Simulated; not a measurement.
**A computed series for MoP: response to strain**

The reference is MoP (space group P-6m2, No. 187).

```
CELL_PARAMETERS angstrom
      3.24080     0.00000     0.00000
     -1.62040     2.80662     0.00000
      0.00000     0.00000     3.19537
ATOMIC_POSITIONS crystal
  Mo 0.00000 0.00000 0.00000
  P  0.66667 0.33333 0.50000
```

Cartesian axes are those of the cell as printed.

Strains are applied to the cell and any free atomic positions relax; under biaxial strain the out-of-plane vector relaxes too; under stress the whole cell relaxes.

Levels (PAW): PBE (420 eV, without spin-orbit coupling); r2SCAN (500 eV, no spin-orbit coupling); PBE+SOC (420 eV, noncollinear with spin-orbit coupling).

Pressures by level, all at the geometries relaxed with PBE:

| case | PBE | r2SCAN | PBE+SOC |
|---|---|---|---|
| base | 0.0 GPa | -1.9 GPa | 0.0 GPa |
| biaxial strain −1.94 %, plane normal [001], relaxed out of plane | 5.1 GPa | 3.2 GPa | 5.1 GPa |
| isotropic strain +5.35 % | -24.5 GPa | -26.6 GPa | -24.5 GPa |
| uniaxial strain ε_xx = −0.93 % | 1.9 GPa | 0.1 GPa | 2.0 GPa |
| tensor shear ε_xz = −1.33 % | 0.2 GPa | -1.7 GPa | 0.2 GPa |
| uniaxial stress, 1 GPa tension along z | -0.3 GPa | -2.2 GPa | -0.3 GPa |

Single points use the geometry relaxed with PBE. Their cutoffs differ, which shifts pressures a little. Differences between runs with and without spin-orbit coupling are approximate. Without a gap, meshes like the base's 16×16×15 leave anisotropic stresses uncertain by several tenths of a GPa, and small strain energies with them. Stability under load was not tested beyond the relaxation. The runs without spin-orbit coupling are not spin-polarised. An odd electron count without spin: MoP.
